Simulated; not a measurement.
**ZrSiO4: uniaxial strain ε_yy = −3.67 %**

Start from ZrSiO4 (space group I4_1/amd, No. 141; a = 6.616 Å, c = 5.977 Å). Axes: x, y, z lie along a, b, c of the conventional cell.

One thing is altered: uniaxial strain ε_yy = −3.67 %, all other strain components held at zero; the atoms relax in the strained cell.

All numbers come from PBEsol, PAW, 420 eV (no SOC). k-mesh 6×6×6 (Γ-centred); smearing 0.05 eV (Fermi–Dirac).

The volume per atom falls by 0.40 Å³ to 10.50 Å³ and the space group goes from I4_1/amd (No. 141) to Imma (No. 74). The energy rises by 21 meV/atom and the pressure (mean of the normal stresses, compression positive) goes from zero to 8.91 GPa. The band gap increases by 0.23 eV to 4.94 eV (an upper bound: an edge found on the path is not a true extremum; both cells) and the largest internal atomic displacement amounts to 0.031 Å. The stress (xx, yy, zz, yz, xz, xy; compression positive) comes out as (3.00, 17.37, 6.37, 0.00, 0.00, 0.00) GPa.

Stability against distortions was not tested.
